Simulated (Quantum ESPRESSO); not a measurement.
Quantum ESPRESSO run on Hf (P6_3/mmc, 2 atoms in the cell): zone-centre phonon calculation.

Method: PBE, SSSP 1.1.2 efficiency (PBE) pseudopotentials (plane waves; Quantum ESPRESSO).

```yaml
crystal:
  lattice:
    - [3.20595, 0.00000, 0.00000]
    - [-1.60298, 2.77643, 0.00000]
    - [0.00000, 0.00000, 5.07525]
  atoms:
    - { symbol: Hf, position: [0.33333, 0.66667, 0.25000] }
    - { symbol: Hf, position: [0.66667, 0.33333, 0.75000] }
```

Reference input (self-consistent single point, DFT, PBE, plane waves, SSSP 1.1.2 efficiency (PBE) pseudopotentials): ecutwfc = 60 Ry; occupations = smearing; smearing = fd; degauss = 0.0073499 Ry; potentials = {Hf: Hf-sp.oncvpsp.upf}; K_POINTS = automatic 8 8 5 0 0 0; conv_thr = 1e-10 Ry. This run's input differs from it in these lines:

```diff
@@ -20,3 +20,3 @@
 &ELECTRONS
-  conv_thr = 1.0d-10,
+  conv_thr = 7.3e-07,
 /
```

Step 2 (ph.x):

```fortran
phonons at the zone centre
&INPUTPH
  prefix = 'hf',
  outdir = './tmp/',
  tr2_ph = 1.0d-14,
  fildyn = 'dyn.G',
/
0.0 0.0 0.0
```

Step 3 (dynmat.x):

```fortran
&INPUT
  fildyn = 'dyn.G',
  asr = 'simple',
/
```

Output (repeated stretches shortened):

Output of step 1:

```
     Self-consistent Calculation

     iteration #  1     ecut=    60.00 Ry     beta= 0.70

     Threshold (ethr) on eigenvalues was too large:
     Diagonalizing with lowered threshold

     total energy              =    -225.65726823 Ry
     estimated scf accuracy    <       0.04180652 Ry

     iteration #  2     ecut=    60.00 Ry     beta= 0.70

     total energy              =    -225.66262321 Ry
     estimated scf accuracy    <       0.00114971 Ry

     iteration #  3     ecut=    60.00 Ry     beta= 0.70

     total energy              =    -225.66273507 Ry
     estimated scf accuracy    <       0.00005680 Ry

     iteration #  4     ecut=    60.00 Ry     beta= 0.70

     total energy              =    -225.66275499 Ry
     estimated scf accuracy    <       0.00000099 Ry

     iteration #  5     ecut=    60.00 Ry     beta= 0.70
     End of self-consistent calculation

     the Fermi energy is    14.4567 ev

!    total energy              =    -225.66275558 Ry
     estimated scf accuracy    <       0.00000004 Ry
     smearing contrib. (-TS)   =      -0.00375227 Ry
     internal energy E=F+TS    =    -225.65900331 Ry

     convergence has been achieved in   5 iterations

     Forces acting on atoms (cartesian axes, Ry/au):

     atom    1 type  1   force =    -0.00000000    0.00000000    0.00000000
     atom    2 type  1   force =     0.00000000   -0.00000000    0.00000000

     Total force =     0.000000     Total SCF correction =     0.000000

          total   stress  (Ry/bohr**3)                   (kbar)     P=       -1.67
  -0.00000786  -0.00000000   0.00000000           -1.16       -0.00        0.00
  -0.00000000  -0.00000786   0.00000000           -0.00       -1.16        0.00
   0.00000000   0.00000000  -0.00001825            0.00        0.00       -2.68

   JOB DONE.
```

Output of step 2:

```
     Reading xml data from directory:

     ./tmp/hf.save/

     G-vector sticks info
     --------------------
     sticks:   dense  smooth     PW     G-vecs:    dense   smooth      PW
     Sum         595     595    187                19025    19025    3091

     Reading collected, re-writing distributed wavefunctions in ./tmp/

     Number and degeneracy of irreps per q-point
       N         xq(1)         xq(2)         xq(3)   N irreps
       1   0.000000000   0.000000000   0.000000000       4
        1   2   1   2

     Calculation of q =    0.0000000   0.0000000   0.0000000

     phonons at the zone centre

     bravais-lattice index     =            4
     lattice parameter (alat)  =       6.0584  a.u.
     unit-cell volume          =     304.8584 (a.u.)^3
   [... lines left out ...]
     Pseudo is Norm-conserving + core correction, Zval = 12.0
     Using radial grid of 1656 points,  8 beta functions with:

     Mode symmetry, D_6h(6/mmm) point group:

     Atomic displacements:
     There are    4 irreducible representations

     Representation     1      1 modes -  To be done

     Representation     2      2 modes -  To be done

     Representation     3      1 modes -  To be done

     Representation     4      2 modes -  To be done

     Alpha used in Ewald sum =   2.3000
     Representation #   1 mode #   1

     Self-consistent Calculation

      iter #   1   av.it.:   7.1
      thresh= 1.000E-02 alpha_mix =  0.700 |ddv_scf|^2 =  4.291E-04

      iter #   2   av.it.:   9.5
      thresh= 2.071E-03 alpha_mix =  0.700 |ddv_scf|^2 =  1.310E-03

   [... 4 blocks of this kind left out ...]

      iter #   7   av.it.:   9.3
      thresh= 5.327E-08 alpha_mix =  0.700 |ddv_scf|^2 =  2.140E-15
     End of self-consistent calculation

     Convergence has been achieved

     Representation #   2 modes #   2   3

   [... 2 blocks of this kind left out ...]

     Self-consistent Calculation

      iter #   1   av.it.:   6.1
      thresh= 1.000E-02 alpha_mix =  0.700 |ddv_scf|^2 =  1.611E-06

      iter #   2   av.it.:  10.3
      thresh= 1.269E-04 alpha_mix =  0.700 |ddv_scf|^2 =  5.393E-08

   [... 3 blocks of this kind left out ...]

      iter #   6   av.it.:  10.4
      thresh= 8.672E-08 alpha_mix =  0.700 |ddv_scf|^2 =  1.820E-15

     End of self-consistent calculation

     Convergence has been achieved

     Number of q in the star =    1
     List of q in the star:
          1   0.000000000   0.000000000   0.000000000

     Diagonalizing the dynamical matrix

     q = (    0.000000000   0.000000000   0.000000000 )

   [... lines left out ...]
     freq (    5) =       2.383761 [THz] =      79.513714 [cm-1]
     freq (    6) =       3.005574 [THz] =     100.255164 [cm-1]
 **************************************************************************

     Mode symmetry, D_6h(6/mmm) point group:

     freq (   1-   1) =         -6.2  [cm-1]   --> A_2u            I
     freq (   2-   3) =         -5.4  [cm-1]   --> E_1u            I
     freq (   4-   5) =         79.5  [cm-1]   --> E_2g            R
     freq (   6-   6) =        100.3  [cm-1]   --> B_1g
   JOB DONE.
```

Output of step 3:

```
     diagonalizing the dynamical matrix ...

 q =      0.00000000     0.00000000     0.00000000
 **************************************************************************
     freq (    1) =      -0.000000 [THz] =      -0.000001 [cm-1]
 (  0.000000   0.000000     0.385312   0.000000     0.592904  -0.000000   )
 (  0.000000   0.000000     0.385312   0.000000     0.592904  -0.000000   )
     freq (    2) =      -0.000000 [THz] =      -0.000000 [cm-1]
 (  0.000000   0.000000    -0.592904   0.000000     0.385312   0.000000   )
 (  0.000000   0.000000    -0.592904   0.000000     0.385312   0.000000   )
     freq (    3) =       0.000000 [THz] =       0.000000 [cm-1]
 ( -0.707107   0.000000     0.000000   0.000000     0.000000   0.000000   )
 ( -0.707107   0.000000     0.000000   0.000000     0.000000   0.000000   )
     freq (    4) =       2.389196 [THz] =      79.694984 [cm-1]
 (  0.707107   0.000000     0.000000   0.000000     0.000000   0.000000   )
 ( -0.707107   0.000000     0.000000   0.000000     0.000000   0.000000   )
     freq (    5) =       2.389196
     Polarizability (A^3 units)
     multiply by 1.000000 for Clausius-Mossotti correction
         0.000000    0.000000    0.000000
         0.000000    0.000000    0.000000
         0.000000    0.000000    0.000000

     IR activities are in (D/A)^2/amu units

# mode   [cm-1]    [THz]      IR
    1     -0.00   -0.0000    0.0000
    2     -0.00   -0.0000    0.0000
    3      0.00    0.0000    0.0000
    4     79.69    2.3892    0.0000
    5     79.69    2.3892    0.0000
    6    100.44    3.0112    0.0000

   JOB DONE.
```

The run converged in 5 iterations. 

Summary of the result:
| Item | Value |
|---|---|
| Free energy E − TS | -3070.2982 eV |
| Fermi level (on the code's own zero) | 14.46 eV |
| Zone-centre frequencies (cm⁻¹; negative means imaginary) | 0, 0, 0, 80, 80, 100 |

The starting cell has typed, rounded lattice constants, without a prior relaxation at this level. Its lattice was rescaled by up to half a per cent.
